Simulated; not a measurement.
Consider LaFeAsO (space group P4/nmm, No. 129; a = 3.966 Å, c = 8.476 Å; non-magnetic).

All numbers come from DFT with PBEsol, PAW potentials and a 420 eV plane-wave cutoff, no spin-orbit coupling.

One change was made to it. Results:

| quantity | base | after |
|---|---|---|
| c/a ratio | 2.137 | 2.084 |
| volume per atom | 16.67 Å³ | 15.63 Å³ |

Q: What was done to the base?
(A) pressure 7.5 GPa
(B) pressure 0.3 GPa
(C) pressure 0.7 GPa
(D) pressure 1.5 GPa

A: A, pressure 7.5 GPa. For comparison, the volume per atom in the other runs: pressure 0.3 GPa gives 16.62 Å³; pressure 0.7 GPa gives 16.56 Å³; pressure 1.5 GPa gives 16.43 Å³.

Load acts through the strain it causes; cell and atoms are relaxed under it. Whether these cells are dynamically stable was not tested. Competing high-pressure phases were not computed. Seeded moments were not kept for the base. No Hubbard U is applied and the magnetic state is the run's own (LaFeAsO not spin-polarised; LaFeAsO non-magnetic); other magnetic orders, which need larger cells, were not tried and can change the gap. The base started in P2_1/c and relaxed to P4/nmm at this level. All final runs are without spin polarisation.
